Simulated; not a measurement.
By hand: formation energy of LiTaO3 (R3c) from the elements

This concerns the formation energy of LiTaO3 (R3c) from the elements. Reaction: Ta (bcc) + Li (bcc) + 3/2 O2 (gas) → LiTaO3 (R3c). A negative value means that the right-hand side lies lower. The value is per atom of the solid.

LiTaO3 (R3c), 10 atoms in the cell. Conventional cell: a = 5.191 Å, b = 5.191 Å, c = 13.921 Å, α = 90.00°, β = 90.00°, γ = 120.00°.

The program with PAW potentials; structures come from PBE relaxations, nuclei static, no net charge. The program runs with its default PAW set. A dispersion term (D3(BJ), or D4 for r2SCAN) was computed beside these levels and is taken off wherever the name lacks it. The runs are scalar-relativistic, without spin-orbit coupling.

Total energies of the cells in eV, at zero smearing width. They compare only within one column; the weights balance every element.

| cell | atoms | weight | PBE |
|---|---|---|---|
| LiTaO3 (R3c) | 10 | +1 | -23690.77315 |
| Ta (bcc) | 1 | −2 | -9932.25093 |
| Li (bcc) | 1 | −2 | -204.68678 |
| O2 (gas) | 2 | −3 | -1129.93688 |

PBE: (-23690.77315) − 2 × (-9932.25093) − 2 × (-204.68678) − 3 × (-1129.93688) = -27.087 eV; dividing by 10 atoms gives -2.71 eV/atom.

What follows from the PBE value: A formula unit of LiTaO3 has 5 atoms, so it forms with -2.7087 × 5 = -13.543 eV, or -1306.7 kJ/mol at 96.485 kJ/mol per eV.
